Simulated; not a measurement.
**A computed series for NaF: point defects**

The reference is a 16-atom supercell of NaF in the rock salt structure (space group Fm-3m, No. 225; a = 4.702 Å) at its relaxed geometry.

One neutral defect a cell, atoms relaxed at fixed cell.

The values are results of DFT with PBE, PAW potentials and a 420 eV plane-wave cutoff, no SOC, not measurements.

```json
[
 {"change": "perfect supercell", "largest displacement of a host atom from its site in the perfect cell": "–", "pressure": "0.0 GPa"},
 {"change": "F on a Na site (antisite)", "largest displacement of a host atom from its site in the perfect cell": "0.15 Å", "pressure": "1.3 GPa"},
 {"change": "K on a Na site, symmetric start", "largest displacement of a host atom from its site in the perfect cell": "0.11 Å", "pressure": "3.3 GPa"},
 {"change": "F vacancy", "largest displacement of a host atom from its site in the perfect cell": "___", "pressure": "___"},
 {"change": "Na on a F site (antisite)", "largest displacement of a host atom from its site in the perfect cell": "0.36 Å", "pressure": "7.7 GPa"},
 {"change": "Na interstitial (started 1.84 Å from the nearest host atom)", "largest displacement of a host atom from its site in the perfect cell": "0.28 Å", "pressure": "9.1 GPa"}
]
```

Task: Complete the table.

Result: 
- F vacancy, largest displacement of a host atom from its site in the perfect cell: 0.05 Å
- F vacancy, pressure: 1.7 GPa

The cell is small, so the values are those of an ordered compound at a high defect concentration; dilute-limit values will differ. A case with no gap was solved on a k-mesh chosen for an insulator, which is coarse for it. Defects with a symmetric start kept the site's symmetry and may sit on a saddle; the others started slightly shaken. Starting moments died away, wholly or in part, for F vacancy, Na on a F site (antisite) and Na interstitial (started 1.84 Å from the nearest host atom); another magnetic solution may exist.
